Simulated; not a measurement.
Sn vacancy (V_Sn) in beta tin (start: the Sn site; 32-site cell, 5×5×3 Γ-centred sampling), charge 0. Computed with PBE, PAW (plane waves to 420 eV).

- total energy of the defect cell: -186748.5834 eV
- total energy of the perfect cell: -192773.4389 eV
- μ(Sn) in beta tin, atoms added −1: -6024.1704 eV
- Δμ(Sn), host crystal and elements as references: 0.000 eV

### Question
Work out the formation energy.

### Answer
E_f = E(defect) − E(perfect) − Σ n μ = 6024.856 − (6024.170) = 0.69 eV.
